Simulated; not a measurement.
System: Pd vacancy in SnPd3 (Pm-3m) (neutral cell). Level of theory: PBE, PAW (plane waves to 420 eV).

Cell of 32 host sites held at the relaxed PBE lattice; a 2×2×2 k-point mesh shifted by half a step; Fermi-Dirac width 0.10 eV, spin-restricted; finite-size errors left in. No zero-point or tunnelling terms. Forms of the defect that were not tried may lie lower.

Barriers: single points on a 4×4×4 k-point mesh shifted by half a step at the bands' geometries (they differ from the bands' own by up to 0.10 eV, and are uncertain by about as much).

Relaxed starting cell (atoms counted from 1):

```
CELL_PARAMETERS angstrom
      8.07925     0.00000     0.00000
      0.00000     8.07925     0.00000
      0.00000     0.00000     8.07925
ATOMIC_POSITIONS crystal
  Sn 0.99947 0.00160 0.00365
  Sn 0.99948 0.00227 0.49870
  Sn 0.99953 0.49717 0.00382
  Sn 0.99954 0.49654 0.49860
  Sn 0.49959 0.00070 0.00232
  Sn 0.49950 0.00022 0.50043
  Sn 0.49945 0.49826 0.00235
  Sn 0.49964 0.49868 0.50037
  Pd 0.99950 0.24919 0.75048
  Pd 0.99945 0.74931 0.25086
  Pd 0.99946 0.74964 0.75164
  Pd 0.49957 0.24930 0.25071
  Pd 0.49942 0.24976 0.75245
  Pd 0.49950 0.74971 0.25166
  Pd 0.49950 0.74922 0.75088
  Pd 0.24426 0.00148 0.25134
  Pd 0.24972 0.99968 0.75130
  Pd 0.24487 0.49750 0.25130
  Pd 0.24919 0.49915 0.75132
  Pd 0.75459 0.00150 0.25145
  Pd 0.74929 0.99975 0.75143
  Pd 0.75446 0.49741 0.25148
  Pd 0.74979 0.49915 0.75153
  Pd 0.24345 0.24937 0.00338
  Pd 0.24551 0.24949 0.49935
  Pd 0.24995 0.74950 0.00155
  Pd 0.24889 0.74937 0.50104
  Pd 0.75564 0.24950 0.00350
  Pd 0.75357 0.24945 0.49949
  Pd 0.74898 0.74940 0.00164
  Pd 0.75013 0.74945 0.50111
```

End state 1 differs by these moves (Å; atoms that move under 0.08 Å are left out):

```csv
atom,element,Δx,Δy,Δz
22,Pd,1.96,-1.96,0.00
```

**Question.** Predict the forward and backward barriers to end state 1 from PBE, PAW.

**Answer.** forward 0.91 eV, backward 0.91 eV; at the saddle point atom 22 has neighbours 2 Pd at 2.69, 2 Pd at 3.00, 2 Pd at 3.27; 2 Sn at 2.59 Å. The program found a first-order saddle point.
